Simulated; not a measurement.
Input and output of a self-consistent single point for the (001) slab of VBr2 (cut from a parent of space group no. 164; 6 atoms in the cell) (unnamed code).

Method: PBEsol, default PAW files made with PBE (plane waves; the unnamed code).

```yaml
crystal:
  lattice:
    - [3.83503, 0.00000, 0.00000]
    - [-1.91752, 3.32123, 0.00000]
    - [0.00000, 0.00000, 23.37282]
  atoms:
    - { symbol: V, position: [0.00000, 0.00000, 0.36240], spin: 2.0 }
    - { symbol: Br, position: [0.33333, 0.66667, 0.42531] }
    - { symbol: Br, position: [0.66667, 0.33333, 0.29949] }
    - { symbol: V, position: [0.00000, 0.00000, 0.63760], spin: 2.0 }
    - { symbol: Br, position: [0.33333, 0.66667, 0.70051] }
    - { symbol: Br, position: [0.66667, 0.33333, 0.57469] }
```
(The spins are starting values, not results.)

Reference input (self-consistent single point, DFT, PBEsol, plane waves, default PAW files made with PBE): basis.ecutwfc = 420 eV; kpoints.mp_grid.grid = 5 5 1; hamiltonian.xc = pbesol; hamiltonian.pseudopotentials = {kind: paw} (the program's default PAW files); magnetization.spin_polarized = true; scf.occupations.method = fermi_dirac; scf.occupations.width = 0.05 eV. This run's input differs from it in these lines:

Unnamed-code input:
```diff
@@ -14,3 +14,3 @@
 basis:
-  ecutwfc: 420.0 eV
+  ecutwfc: 630.0 eV
 kpoints:
```

Log, with long lists cut:

```
SCF iter   1: F=—  HF=-16719.898483 eV  |F-HF|=—  |Δ(HF+E_count)|=         —  Δρ=3.55e-2 (↑3.55e-2 ↓1.85e-2)  dr2=1.48e0  dr2_m=1.77e0  M=6.000 μB ∫|m|=6.223 μB  β_m=0.30  ethr=2.71e-3  ⟨swp⟩=1.0  Hψ=2267  notcnv=0
Mixer restart at iter 1: flushing history
all-band conjugate gradients solve this SCF's bands
preconditioner: auto → Resta (q_TF=auto, 2.053 Å⁻¹)
   [... lines left out ...]
SCF iter   9: F=—  HF=-16721.005836 eV  |F-HF|=—  |Δ(HF+E_count)|=   3.13e-7  Δρ=1.90e-6 (↑1.90e-6 ↓1.28e-6)  dr2=9.43e-8  dr2_m=1.45e-9  M=6.000 μB ∫|m|=6.363 μB  β_m=0.78  ethr=3.57e-9  ⟨swp⟩=2.5  Hψ=627  notcnv=0  defer=4
SCF iter  10: F=-16721.005836 eV  HF=-16721.005836 eV  |F-HF|=1.18e-9  |Δ(HF+E_count)|=   1.94e-9  Δρ=7.17e-7 (↑7.17e-7 ↓3.65e-7)  dr2=3.89e-9  dr2_m=2.30e-10  M=6.000 μB ∫|m|=6.363 μB  ethr=1.75e-10  ⟨swp⟩=6.9  Hψ=1418  notcnv=0
SCF 1 converged in 10 iterations: F = -16721.005836 eV  dr2 = 3.89e-9
Magnetization: 6.0000 μB (30.0000 up, 24.0000 down)
Absolute magnetization: 6.3630 μB (∫|ρ↑−ρ↓|, with the PAW one-centre terms)
Spin contamination: 0.0424 ħ² per cell (⟨S²⟩ above its minimum at these occupations)
Per-site moments (μB) at R_I (Å): [(2.5641015577280064, 1.0963848970104793), (-0.0271016889824432, 1.0963956223577618), (-0.026666193082739726, 1.0963848970104793), (2.5641015577280073, 1.0963848970104793), (-0.02666619308273993, [...]
Free energy (F): -16721.005836 eV
Internal energy: -16721.005808 eV  (E = F + TS)
E sigma→0 (E₀):  -16721.005822 eV
Entropy (-TS):   -0.000027 eV (-0.005 meV/atom)
Fermi energy:    1.724846 eV
--- Forces (eV/Å), atoms counted from 1 ---
  atom   1  V     -0.00000000    -0.00000000     0.00480135
   [... lines left out ...]
  atom   6  Br     0.00000000    -0.00000000     0.47485374
--- Stress (GPa, compression-positive) ---
       -1.673037      -0.000000      -0.000000
        0.000000      -1.673037       0.000000
        0.000000       0.000000      -1.509161
  P = ⅓ Tr σ = -1.6184 GPa (-16.184 kbar)
  The stress holds the Pulay correction. Without it, at fixed plane waves, as pw.x and ABINIT print it: P = -1.6206 GPa
```

The run converged in 10 iterations. 

The starting cell comes from a database of computed structures (which also holds hypothetical and non-ambient phases and stackings), without a prior relaxation at this level. The slab is cut from that crystal, and its faces are unrelaxed. Its lattice was rescaled by up to half a per cent. The magnetic order is the one reached from the typed start; others were not searched systematically.

These are the values that this program gave, and no reference: magnetic slabs can end in a higher state.
